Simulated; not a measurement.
# ZrO2: carrier doping

Start from ZrO$_{2}$ in the anatase structure (space group I4_1/amd, No. 141; a = 3.999 Å, c = 10.650 Å; a cell from a computed database, its experimental status unchecked).

Carriers are added at fixed cell, with the atoms relaxed, and with a uniform background; the Fermi–Dirac width is that of 300 K.

Calculations: PBEsol/PAW, no SOC, no spin polarisation (magnetic or localised holes were not tried).

Candidates:
(a) holes 5.0×10^21 cm⁻³
(b) electrons 5.0×10^21 cm⁻³
(c) holes 1.0×10^22 cm⁻³
(d) holes 3.0×10^21 cm⁻³
(e) electrons 2.0×10^21 cm⁻³

Base values:

The gap between the host's bands is 3.90 eV.

### Question
Order them by gap between the host's bands, lowest first.

### Answer
(e) electrons 2.0×10^21 cm⁻³ (3.96 eV), (d) holes 3.0×10^21 cm⁻³ (4.02 eV), (b) electrons 5.0×10^21 cm⁻³ (4.04 eV), (a) holes 5.0×10^21 cm⁻³ (4.10 eV), (c) holes 1.0×10^22 cm⁻³ (4.29 eV)

Carriers are added with a uniform compensating background; total energy and stress of such cells depend on the potential's zero and are not compared; many-body gap narrowing is missing at this level. Whether these cells are dynamically stable was not tested. This is not the structure that ZrO2 has at room temperature and ambient pressure.
